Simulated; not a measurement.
Consider the formation energy of HfGeS4 (I4₁/amd) from the elements. Reaction: 4 S (Fddd) + Hf (hcp) + Ge (diamond) → HfGeS4 (I4₁/amd). A negative value means that the right-hand side lies lower. The value is per atom of the solid.

HfGeS4 (I4₁/amd), 12 atoms in the cell; this is a cell whose start was taken from, or built on, an entry of a structure database, and that this text hasn't matched to a measured one, k-point mesh 6×6×6 on the run's own vectors.
```
CELL_PARAMETERS angstrom
     -4.11830     4.11830     3.79235
      4.11830    -4.11830     3.79235
      4.11830     4.11830    -3.79235
ATOMIC_POSITIONS crystal
  Hf 0.75000 0.25000 0.50000
  Hf 0.00000 0.00000 0.00000
  Ge 0.25000 0.75000 0.50000
  Ge 0.50000 0.50000 0.00000
  S  0.27785 0.96310 0.31474
  S  0.71310 0.52785 0.81474
  S  0.64836 0.96310 0.68526
  S  0.71310 0.89836 0.18526
  S  0.47215 0.28690 0.18526
  S  0.03690 0.35164 0.31474
  S  0.10164 0.28690 0.81474
  S  0.03690 0.72215 0.68526
```

S (Fddd), 32 atoms in the cell, k-point mesh 4×4×4 on the run's own vectors. Conventional cell: a = 10.3249 Å, b = 12.6972 Å, c = 24.3792 Å, α = 90.00°, β = 90.00°, γ = 90.00°.

Hf (hcp, P6₃/mmc), 2 atoms in the cell, k-point mesh 24×24×12 on the run's own vectors. Conventional cell: a = b = 3.1696 Å, c = 5.0229 Å, α = β = 90.00°, γ = 120.00°.

Ge (diamond, Fd-3m), 2 atoms in the cell, k-point mesh 10×10×10 on the run's own vectors. Conventional cell: a = b = c = 5.700 Å, α = β = γ = 90.00°.

Computed with an electronic-structure code (plane waves, PAW), its PAW set soft_1, cutoff 500 eV. The structures are at rest with PBE+D3(BJ); other levels are single points on them. Neutral cells; Fermi-Dirac smearing of at most 0.10 eV in the solids, energies taken to zero width. The lattices are those relaxed with PBE+D3(BJ), so at other levels the solids can be strained. Larger cells are relaxed from a start prepared with the learned potential CHGNet, on a coarser mesh till forces fall under 0.03 eV/Å, which some starts already meet. Space groups of crystals are read within 0.01 Å. No zero-point or thermal terms. Cells are local rest points, mostly with their start's symmetry. The runs are scalar-relativistic, without spin-orbit coupling.

Task: Give the value at the level r2SCAN+D4.

Result: -0.98 eV/atom, for 4 S (Fddd) + Hf (hcp) + Ge (diamond) → HfGeS4 (I4₁/amd).

The program is an electronic-structure code.
